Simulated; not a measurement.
A structure of SrTiO3/SrZrO3 cubic perovskite (001) superlattice Sr8Ti5Zr3O24 on SrTiO3, with like interfaces (SrZrO3 held in this type, which need not be the stable form; untilted and non-polar, as the cell's symmetry holds it, where a distortion can lie lower) off equilibrium:

```yaml
crystal:
  lattice:
    - [3.93647, 0.00000, 0.00000]
    - [0.00000, 3.93647, 0.00000]
    - [0.00000, 0.00000, 32.66375]
  atoms:
    - { symbol: Sr, position: [0.00000, 0.00000, 0.06026] }
    - { symbol: O, position: [0.50000, 0.50000, 0.06026] }
    - { symbol: Ti, position: [0.50000, 0.50000, 0.12051] }
    - { symbol: O, position: [0.50000, 0.00000, 0.12051] }
    - { symbol: O, position: [0.00000, 0.50000, 0.12051] }
    - { symbol: Sr, position: [0.00000, 0.00000, 0.18077] }
    - { symbol: O, position: [0.50000, 0.50000, 0.18077] }
    - { symbol: Ti, position: [0.50000, 0.50000, 0.24103] }
    - { symbol: O, position: [0.50000, 0.00000, 0.24103] }
    - { symbol: O, position: [0.00000, 0.50000, 0.24103] }
    - { symbol: Sr, position: [0.00000, 0.00000, 0.30129] }
    - { symbol: O, position: [0.50000, 0.50000, 0.30129] }
    - { symbol: Ti, position: [0.50000, 0.50000, 0.36155] }
    - { symbol: O, position: [0.50000, 0.00000, 0.36155] }
    - { symbol: O, position: [0.00000, 0.50000, 0.36155] }
    - { symbol: Sr, position: [0.00000, 0.00000, 0.42180] }
    - { symbol: O, position: [0.50000, 0.50000, 0.42180] }
    - { symbol: Ti, position: [0.50000, 0.50000, 0.48206] }
    - { symbol: O, position: [0.50000, 0.00000, 0.48206] }
    - { symbol: O, position: [0.00000, 0.50000, 0.48206] }
    - { symbol: Sr, position: [0.00000, 0.00000, 0.54232] }
    - { symbol: O, position: [0.50000, 0.50000, 0.54232] }
    - { symbol: Zr, position: [0.50000, 0.50000, 0.60856] }
    - { symbol: O, position: [0.50000, 0.00000, 0.60856] }
    - { symbol: O, position: [0.00000, 0.50000, 0.60856] }
    - { symbol: Sr, position: [0.00000, 0.00000, 0.67479] }
    - { symbol: O, position: [0.50000, 0.50000, 0.67479] }
    - { symbol: Zr, position: [0.50000, 0.50000, 0.74103] }
    - { symbol: O, position: [0.50000, 0.00000, 0.74103] }
    - { symbol: O, position: [0.00000, 0.50000, 0.74103] }
    - { symbol: Sr, position: [0.00000, 0.00000, 0.80727] }
    - { symbol: O, position: [0.50000, 0.50000, 0.80727] }
    - { symbol: Zr, position: [0.50000, 0.50000, 0.87351] }
    - { symbol: O, position: [0.50000, 0.00000, 0.87351] }
    - { symbol: O, position: [0.00000, 0.50000, 0.87351] }
    - { symbol: Sr, position: [0.00000, 0.00000, 0.93974] }
    - { symbol: O, position: [0.50000, 0.50000, 0.93974] }
    - { symbol: Ti, position: [0.50000, 0.50000, 0.00000] }
    - { symbol: O, position: [0.50000, 0.00000, 0.00000] }
    - { symbol: O, position: [0.00000, 0.50000, 0.00000] }
```

Level of theory: PBE (plane waves to 420 eV, PAW). No spin–orbit coupling; the runs are not spin-polarised. Its k-point mesh 6×6×1, Fermi–Dirac width 0.01 eV.

### Question
What forces act on the atoms (eV/Å, in the order given), and what is the pressure?

### Answer
```json
[
 {"atom": "Sr1", "Fx": "0.000", "Fy": "0.000", "Fz": "0.025"},
 {"atom": "O2", "Fx": "0.000", "Fy": "0.000", "Fz": "0.035"},
 {"atom": "Ti3", "Fx": "0.000", "Fy": "0.000", "Fz": "-0.002"},
 {"atom": "O4", "Fx": "0.000", "Fy": "0.000", "Fz": "-0.002"},
 {"atom": "O5", "Fx": "0.000", "Fy": "0.000", "Fz": "-0.002"},
 {"atom": "Sr6", "Fx": "0.000", "Fy": "0.000", "Fz": "0.001"},
 {"atom": "O7", "Fx": "0.000", "Fy": "0.000", "Fz": "0.002"},
 {"atom": "Ti8", "Fx": "0.000", "Fy": "0.000", "Fz": "0.000"},
 {"atom": "O9", "Fx": "0.000", "Fy": "0.000", "Fz": "0.000"},
 {"atom": "O10", "Fx": "0.000", "Fy": "0.000", "Fz": "0.000"},
 {"atom": "Sr11", "Fx": "0.000", "Fy": "0.000", "Fz": "-0.001"},
 {"atom": "O12", "Fx": "0.000", "Fy": "0.000", "Fz": "-0.002"},
 {"atom": "Ti13", "Fx": "0.000", "Fy": "0.000", "Fz": "0.002"},
 {"atom": "O14", "Fx": "0.000", "Fy": "0.000", "Fz": "0.002"},
 {"atom": "O15", "Fx": "0.000", "Fy": "0.000", "Fz": "0.002"},
 {"atom": "Sr16", "Fx": "0.000", "Fy": "0.000", "Fz": "-0.025"},
 {"atom": "O17", "Fx": "0.000", "Fy": "0.000", "Fz": "-0.035"},
 {"atom": "Ti18", "Fx": "0.000", "Fy": "0.000", "Fz": "0.162"},
 {"atom": "O19", "Fx": "0.000", "Fy": "0.000", "Fz": "0.022"},
 {"atom": "O20", "Fx": "0.000", "Fy": "0.000", "Fz": "0.022"},
 {"atom": "Sr21", "Fx": "0.000", "Fy": "0.000", "Fz": "-0.206"},
 {"atom": "O22", "Fx": "0.000", "Fy": "0.000", "Fz": "0.082"},
 {"atom": "Zr23", "Fx": "0.000", "Fy": "0.000", "Fz": "0.120"},
 {"atom": "O24", "Fx": "0.000", "Fy": "0.000", "Fz": "0.017"},
 {"atom": "O25", "Fx": "0.000", "Fy": "0.000", "Fz": "0.017"},
 {"atom": "Sr26", "Fx": "0.000", "Fy": "0.000", "Fz": "-0.018"},
 {"atom": "O27", "Fx": "0.000", "Fy": "0.000", "Fz": "-0.028"},
 {"atom": "Zr28", "Fx": "0.000", "Fy": "0.000", "Fz": "0.000"},
 {"atom": "O29", "Fx": "0.000", "Fy": "0.000", "Fz": "0.000"},
 {"atom": "O30", "Fx": "0.000", "Fy": "0.000", "Fz": "0.000"},
 {"atom": "Sr31", "Fx": "0.000", "Fy": "0.000", "Fz": "0.018"},
 {"atom": "O32", "Fx": "0.000", "Fy": "0.000", "Fz": "0.028"},
 {"atom": "Zr33", "Fx": "0.000", "Fy": "0.000", "Fz": "-0.120"},
 {"atom": "O34", "Fx": "0.000", "Fy": "0.000", "Fz": "-0.017"},
 {"atom": "O35", "Fx": "0.000", "Fy": "0.000", "Fz": "-0.017"},
 {"atom": "Sr36", "Fx": "0.000", "Fy": "0.000", "Fz": "0.206"},
 {"atom": "O37", "Fx": "0.000", "Fy": "0.000", "Fz": "-0.082"},
 {"atom": "Ti38", "Fx": "0.000", "Fy": "0.000", "Fz": "-0.162"},
 {"atom": "O39", "Fx": "0.000", "Fy": "0.000", "Fz": "-0.022"},
 {"atom": "O40", "Fx": "0.000", "Fy": "0.000", "Fz": "-0.022"}
]
```

Pressure: 6.88 GPa.
